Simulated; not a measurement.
```xyz
8
Lattice="3.5746 0.0000 0.0000 -1.7873 3.0957 0.0000 0.0000 0.0000 11.6222" Properties=species:S:1:pos:R:3 pbc="T T T"
In     0.0000     0.0000    -0.0027
N      0.0000     0.0000     2.1835
In     0.0000     4.1276     2.8985
N      0.0000     4.1276     5.0902
In     0.0000     2.0638     5.8084
N      0.0000     2.0638     7.9946
In     0.0000     4.1276     8.7096
N      0.0000     4.1276    10.9013
```

All values below come from PBE (plane waves to 420 eV, PAW). No spin–orbit coupling; PBE gaps are too small against experiment. Its k-point mesh 12×12×3, Fermi–Dirac width 0.01 eV.

Task: Which polytype is this, and how does it compare with the cubic form?

Result: InN 4H (hchc), stacking ACBC, hexagonality 50 %, space group P6_3mc (a stacking that need not occur in nature); -4.8 meV/atom against 3C, layer spacing over a = 0.8128 (ideal 0.8165), PBE gap 0.00 eV.
